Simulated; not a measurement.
Cell and atoms of molten Ti20O38: The frame is taken from the liquid, at a set temperature of 2600 K (mean kinetic temperature of the stretch 2681 K), run with the CHGNet potential and a short-range wall. O atoms were pushed apart under 1.9 Å during the dynamics, to hinder bonds among them. The volume is set by the preparation, not predicted. It is a model cell: composition and starting density were chosen by hand, and all elements were melted together. Formal charges leave 4 electrons over. Levels lie close to the Fermi energy in this frame, and no moments were tried. The stretch lasted under a few ps.

```xyz
58
Lattice="9.2832 0.0000 0.0000 0.0000 9.2832 0.0000 0.0000 0.0000 9.2832" Properties=species:S:1:pos:R:3 pbc="T T T"
Ti     4.0686     0.9268     4.7900
Ti     3.4468     6.9115     7.6997
Ti     5.1871     4.8373     2.9394
Ti     1.7506     0.3144     7.6447
Ti     0.1085     7.4293     4.9129
Ti     2.4425     3.1478     2.2803
Ti     3.4028     8.3390     2.3141
Ti     8.3319     9.2236     3.2722
Ti     4.0257     3.1800     8.7234
Ti     5.3336     4.5758     6.8017
Ti     6.4025     8.5707     5.8382
Ti     7.4921     7.6026     8.2397
Ti     6.5595     2.3150     5.2643
Ti     7.8478     1.6506     8.6573
Ti     2.1286     4.3828     5.1983
Ti     8.6397     4.8815     7.3164
Ti     5.4701     0.5893     0.6998
Ti     8.6158     3.2846     2.2846
Ti     0.8210     8.0282     0.7289
Ti     0.4116     1.5314     5.6063
O      0.3192     3.3327     4.0280
O      0.8741     4.6390     6.8754
O      5.5874     6.9399     7.4910
O      3.3893     8.2401     6.6785
O      0.3721     2.0626     7.4515
O      7.5115     8.0218     4.3958
O      4.3652     4.8989     8.4444
O      0.9365     5.9029     4.8362
O      8.0136     3.5894     8.6043
O      4.1706     8.4648     0.7201
O      6.0729     0.9154     2.1823
O      3.9762     8.7284     3.8870
O      7.2441     4.4866     2.3701
O      2.9163     5.7315     6.4011
O      1.9783     7.0967     1.5411
O      8.2505     1.9013     1.2007
O      1.2174     3.4625     1.2592
O      2.8268     1.8794     8.2374
O      1.9925     2.1226     5.4981
O      2.1348     7.7568     8.5077
O      5.2605     2.5296     4.0605
O      4.2810     3.4997     6.2421
O      8.3100     8.0451     1.7159
O      0.7096     8.7726     3.6373
O      0.4438     0.2932     9.0486
O      6.9105     3.7824     6.3050
O      8.0337     1.4379     4.4469
O      3.9251     3.9286     1.2390
O      4.8825     6.2885     3.5240
O      5.5941     0.8080     5.9725
O      5.7564     2.2305     8.7182
O      2.8928     1.6420     3.1343
O      0.8503     8.9777     6.0064
O      7.8346     8.9128     6.7617
O      8.0582     6.5357     6.0967
O      6.8703     9.2561     8.9334
O      3.1625     4.3909     3.6957
O      8.8499     6.4837     8.9625
```

Computed with PBE, scalar-relativistic without spin-orbit coupling (plane waves to 420 eV, PAW). Sampling: the zone centre alone; Fermi-Dirac width 0.1 eV; no spin polarisation. One k-point is coarse where levels lie close to the Fermi energy, as here: forces can move by some tenths of an eV/Å on a denser mesh.

**Question.** What static pressure (without the ions' kinetic part) does the frame have on this sampling and cutoff?

**Answer.** 0.68 GPa

**Question.** Which atoms bear the largest forces, and how large is the r.m.s. force component?

**Answer.** Ti11 (6.62 eV/Å along [0.17, -0.98, 0.10]), Ti6 (5.91 eV/Å along [0.82, 0.24, 0.52]), Ti10 (5.65 eV/Å along [0.10, 0.95, 0.28]), Ti8 (5.54 eV/Å along [-0.30, -0.24, -0.92]), O37 (5.48 eV/Å along [-0.95, 0.09, -0.31]), Ti19 (4.95 eV/Å along [-0.88, -0.45, -0.14]), O24 (4.84 eV/Å along [0.17, 0.86, -0.48]), Ti1 (4.64 eV/Å along [-0.58, 0.77, -0.27]). The r.m.s. component is 1.81 eV/Å.
